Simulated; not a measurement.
The reference is TaS2 in the CdI2 type structure (space group P-3m1, No. 164; a = 3.329 Å, c = 5.785 Å; layered, stacked along the Cartesian z axis).

(Cell as relaxed with PBE-D3(BJ).)

Levels (PAW): PBE-D3(BJ) (420 eV, no SOC); r2SCAN+rVV10 (500 eV, no spin-orbit coupling).

Each level relaxes its own structure.

| base | PBE-D3(BJ) | r2SCAN+rVV10 |
|---|---|---|
| volume per atom | 18.51 Å³ | 19.48 Å³ |
| lattice parameter a | 3.329 Å | 3.366 Å |
| band gap | zero | zero |

The change: a hydrostatic pressure of 9 GPa.

```tsv
quantity	PBE-D3(BJ)	r2SCAN+rVV10
lattice parameter a	3.236 Å	3.278 Å
c/a ratio	1.672	1.676
```

PBE-D3(BJ)'s lattice parameter a lies 0.042 Å below r2SCAN+rVV10's (1.3 %); PBE-D3(BJ)'s c/a ratio lies 0.0045 below r2SCAN+rVV10's. Neither level is exact; r2SCAN+rVV10 is the comparison here, not a measurement.

Load acts through the strain it causes; cell and atoms are relaxed under it. No phonon test of stability was made. The three-atom cell holds TaS2 undistorted: it leaves out the charge-density wave that this polytype forms at ambient pressure, and the zero gap is that of the undistorted structure, while the real low-temperature phase is insulating. Competing high-pressure phases were not computed. The final runs are not spin-polarised. An odd electron count without spin: TaS2.
